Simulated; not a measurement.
A geometry from early in the relaxation of a constructed model of the (111) surface of fcc Cu, a pseudomorphic layer of Ga in the host's stacking (bottom of the slab: a bare face, its two planes held).

```
CELL_PARAMETERS angstrom
      2.56680     0.00000     0.00000
     -1.28340     2.22291     0.00000
      0.00000     0.00000    29.00000
ATOMIC_POSITIONS crystal
  Cu 0.33333 0.66667 0.28124
  Cu 0.66667 0.33333 0.35351
  Cu 0.00000 0.00000 0.42578
  Cu 0.33333 0.66667 0.49805
  Cu 0.66667 0.33333 0.57032
  Cu 0.00000 0.00000 0.64259
  Ga 0.33333 0.66667 0.71876
```

Set-up: 7 atoms, 12.7 Å thick at the start with caps and adatoms (thin: gaps and levels are the slab's own); mesh 17x17x1; 0.1 eV smearing; dipole correction on; one frame; symmetry of the start imposed; no spin, no spin-orbit, no U.

### Question
Which of the free atoms feel forces over three tenths of the largest with PBE, and what are they? Held atoms (counted from 1): 1, 2.

### Answer


| atom | Fx (eV/Å) | Fy | Fz |
|---|---|---|---|
| Ga7 | 0.00 | 0.00 | 0.21 |
| Cu6 | 0.00 | 0.00 | -0.13 |
| Cu5 | 0.00 | 0.00 | -0.09 |
